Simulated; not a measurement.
SiGe (model structure, from the CsCl type, Pm-3m, No. 221): properties by level of theory

| level (code) | lattice parameter a (Å) | cohesive energy (eV/atom) |
|---|---|---|
| PBE | (withheld) | (withheld) |
| PBEsol | (withheld) | (withheld) |
| PBE-D3(BJ) | 3.192 | 4.02 |
| r²SCAN | (withheld) | 3.53 |

Problem. Some entries are withheld; supply them.

Solution. 
- PBE, lattice parameter a (Å): 3.243
- PBE, cohesive energy (eV/atom): 3.64
- PBEsol, lattice parameter a (Å): 3.199
- PBEsol, cohesive energy (eV/atom): 4.14
- r²SCAN, lattice parameter a (Å): 3.218

The program's density-functional and Hartree–Fock values are scalar-relativistic unless marked +SOC, with PAW data made under PBE.

Computed values are for the static lattice. The PBE-D3(BJ) run warned that an interatomic distance lies near a switch of the dispersion term, which can shift that level's lattice parameter.

A model structure was made by putting elements into a prototype or built by hand; it is no filed structure, need not be a known phase, and can be a saddle point held by its symmetry.
